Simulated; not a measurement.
# ZnCu2GeS4: pressure series

The parent structure is ZnCu$_{2}$GeS$_{4}$ (space group I-4, No. 82; a = 5.360 Å, c = 10.650 Å).

Cell and atoms are relaxed at each pressure.

The values are results of PBE (PAW; 420 eV plane waves; spin-orbit coupling left out), not measurements.

```json
[
 {"pressure (GPa)": "0", "band gap (eV)": "0.47"},
 {"pressure (GPa)": "0.9", "band gap (eV)": "0.52"},
 {"pressure (GPa)": "2.1", "band gap (eV)": "?"},
 {"pressure (GPa)": "4.5", "band gap (eV)": "0.70"},
 {"pressure (GPa)": "9", "band gap (eV)": "0.89"},
 {"pressure (GPa)": "15", "band gap (eV)": "1.11"}
]
```

Question: Fit E_g = E₀ + αP + βP² to the rows shown and predict the withheld row.

Answer: Least squares on the printed values gives E₀ = 0.47 eV, α = 53.2 meV/GPa, β = -0.72 meV/GPa² (largest residual 0.00 eV); this predicts 0.58 eV, and the run gives 0.58 eV, in agreement.

Load acts through the strain it causes; cell and atoms are relaxed under it. No phonon test of stability was made. No other phases were tried under pressure. All final runs are without spin polarisation.
